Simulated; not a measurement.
**As, element substitutions**

Base system: As in the A7 type structure (space group R-3m, No. 166).

```xyz
2
Lattice="1.8805 1.0857 3.5778 -1.8805 1.0857 3.5778 0.0000 -2.1714 3.5778" Properties=species:S:1:pos:R:3 pbc="T T T"
As     0.0000     0.0000     2.4258
As     0.0000     0.0000     8.3078
```

Each row replaces one element on all its sites; cell and atoms are relaxed.

The values are results of plane-wave PAW DFT at the r2SCAN+rVV10 level (unnamed code 500 eV), spin-orbit coupling left out, not measurements.

Q: Only one of these keeps the space group of the base. Which?
(A) As → Rh
(B) As → Ni
(C) As → Ga
(D) As → Si

A: C, As → Ga. Computed: As → Ga: R-3m (No. 166), though no longer the A7 structure: one atom per primitive cell, with six equal nearest neighbours; As → Rh: Pm-3m (No. 221); As → Si: Pm-3m (No. 221); As → Ni: Fm-3m (No. 225)

The magnetic state is the one reached from the starting moments; lower states were not searched for. Swap products start from the parent's structure and symmetry; they can be hypothetical, and stability was not tested. Only Ni was run with spin polarisation.
